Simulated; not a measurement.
Given:

```
Ir
1.0
    2.69655     0.00000     0.00000
    0.00000     2.69655     0.00000
    1.34827    -1.34827     1.95906
Ir
1
Direct
  0.00000   0.00000   0.00000
```

No spin polarisation.

Level of theory: PBE (PAW; 420 eV plane waves; spin-orbit coupling left out). k-mesh 29×29×29 (Γ-centred); smearing 0.1 eV (Fermi–Dirac).

Task: What band gap does the calculation give?

Result: Zero.

Task: Estimate the pressure (mean of the normal stresses, compression positive).

Result: 6.8 GPa.

Task: What space group does the calculation give?

Result: I4/mmm (No. 139).

The cells carry an imposed strain or load. Whether these cells are dynamically stable was not tested. The final runs are not spin-polarised. The cell was made from Ir in the fcc (Cu type) structure (space group Fm-3m, No. 225) by this change: biaxial strain −1.50 %, plane normal [001], relaxed out of plane.
